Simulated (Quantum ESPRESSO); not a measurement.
Quantum ESPRESSO 7.5, DFT, PBE, plane waves, PseudoDojo 0.5 standard norm-conserving PBE (local tails restored to the Coulomb form): Al(111) slab of 7 layers, 1x1, atoms displaced (Al7), unrelaxed, 7 atoms. Basis and mesh were picked for this test and aren't claimed converged.

| Quantity | Result |
|---|---|
| cell | 2.86, 2.86, 26.03 Å; 90, 90, 60° |
| distance to the nearest atom | 2.59 to 2.86 Å |
| task | scf |
| k mesh | 10×10×1 |
| ecutwfc | 40 Ry |
| ecutrho | 160 Ry |
| occupations | smearing |
| smearing | mv |
| degauss | 0.02 Ry |
| conv_thr | 7e-09 Ry |
| tprnfor | true |
| tstress | false |
| k-point pools (-nk) | 8 |
| diagonalization | david (default) |
| k-points computed | 52 |
| bands | 15 |
| electrons | 21 |
| G-vectors of the density | 42475 |
| FFT grid | 24×24×200 |

Settings of this run: mixing_mode = TF, mixing_beta = 0.2, mixing_ndim = 8; 8 ranks.

```
SCF iteration  band solver's avg # of iterations (first pass)  estimated scf accuracy (Ry)
-------------  ----------------------------------------------  ---------------------------
1                                                         3.6                   0.56570615
2                                                         1.3                   0.43747152
3                                                         1.1                   0.04017793
4                                                         5.3                   0.02543320
5                                                         3.2                   0.02955346
6                                                         1.1                   0.02235633
7                                                         1.4                   0.01483651
8                                                         1.3                   0.01228500
9                                                         1.1                   0.01227916
10                                                        2.4                   0.00375932
11                                                        2.6                   0.00293279
12                                                        5.5                   0.01068132
13                                                        1.2                   0.00397121
14                                                        1.0                   0.00440837
…                                                           …                            …
20                                                        1.8                   0.00004231
21                                                        3.2                   0.00003864
22                                                        1.4                   0.00000864
23                                                        1.4                   0.00000652
24                                                        3.0                   0.00001397
25                                                        3.2                   0.00000387
26                                                        2.0                   0.00000255
27                                                        3.7                   0.00000467
…                                                           …                            …
32                                                        1.3                   0.00000015
33                                                        1.5                   0.00000011
34                                                        1.9                   0.00000013
35                                                        1.4                   0.00000008
36                                                        3.1                   0.00000001
37                                                        2.8                   0.00000002
38                                                        1.0                   0.00000001
39                                                        2.4                      3.6E-09
```

It converged after 39 SCF iterations.

Q: The cycle is slow. Which setting should be changed?

A: This is not unique; one that fits is mixing_beta = 1 (17 SCF iterations) or mixing_beta = 0.7 (19 SCF iterations), all else kept. The other changes of this size gave: mixing_mode = plain (21); mixing_mode = local-TF (23); mixing_beta = 0.4 (29); mixing_beta = 0.1 (47). The first change moves the result by: energy equal as printed, forces (largest component) 0.10 meV/Å. Counts are of single runs.
